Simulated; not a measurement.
rock salt MgO, (001) cell, strained to MgO -1.0% (held in plane at the lattice of MgO strained by -1 %): strain -1.00 and -1.00 % in plane, +0.70 % along the normal after relaxing.

```
CELL_PARAMETERS angstrom
      2.97768     0.00000     0.00000
      0.00000     2.97768     0.00000
      0.00000     0.00000     4.28338
ATOMIC_POSITIONS crystal
  Mg 0.00000 0.00000 0.00000
  O  0.50000 0.50000 0.00000
  Mg 0.50000 0.50000 0.50000
  O  0.00000 0.00000 0.50000
```

Methods: PBE (plane waves to 420 eV, PAW); r2SCAN (plane waves to 500 eV, PAW); HSE06 (plane waves to 420 eV, PAW). Geometries and values that name no level are of the first. No spin–orbit coupling; PBE gaps are too small against experiment. Its k-point mesh 10×10×7, Fermi–Dirac width 0.01 eV. HSE06 ran on meshes of its own (7×7×5); its edges and gaps are taken over the mesh and over extra points off it, mostly where PBE has its edges.

All levels ran on one geometry.

| level | mesh | gap (eV) | valence edge over the mean potential (eV) | conduction edge (eV) |
|---|---|---|---|---|
| PBE | 10×10×7 | 4.56 | 5.02 | 9.59 |
| r2SCAN | 10×10×7 | 5.44 | 4.61 | 10.05 |
| HSE06 | 7×7×5 | ? | ? | ? |

Q: Some entries are withheld; supply them.

A: 
- HSE06, gap (eV): 6.28
- HSE06, valence edge over the mean potential (eV): 3.79
- HSE06, conduction edge (eV): 10.06
